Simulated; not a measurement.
The starting structures come from a database of crystals and need not be the phases stable at ambient conditions.

 Where the default PAW files enter, the runs use the earlier of the program's two default sets.

By PBEsol, the system below comes out a metal.

Given:

```
Co3Si
1.0
    3.89333     0.00000     0.00000
    0.00000     4.87694     0.00000
    0.00000    -2.43847     4.22355
Co Si
6 2
Direct
  0.25000   0.33495   0.16748
  0.75000   0.66505   0.83253
  0.75000   0.16748   0.83253
  0.25000   0.83252   0.16748
  0.25000   0.83252   0.66505
  0.75000   0.16748   0.33495
  0.25000   0.33333   0.66667
  0.75000   0.66667   0.33333
```

Space group of this cell: P6_3/mmc. The cell is strained (all lengths scaled by 0.98); by PBEsol its mean pressure is 2.2 GPa.

The current flows along the normal of the first two printed cell vectors, the (100) plane of the conventional cell. The run is not spin-polarised, so it describes the non-magnetic state, though a compound this rich in cobalt may well be ferromagnetic. No spin-orbit coupling; the value is a mean over 0.1 eV about the Fermi level.

Q: Predict the ballistic conductance per area from the program with PBEsol.

A: 0.47 × 10¹⁵ S/m² for both spins.
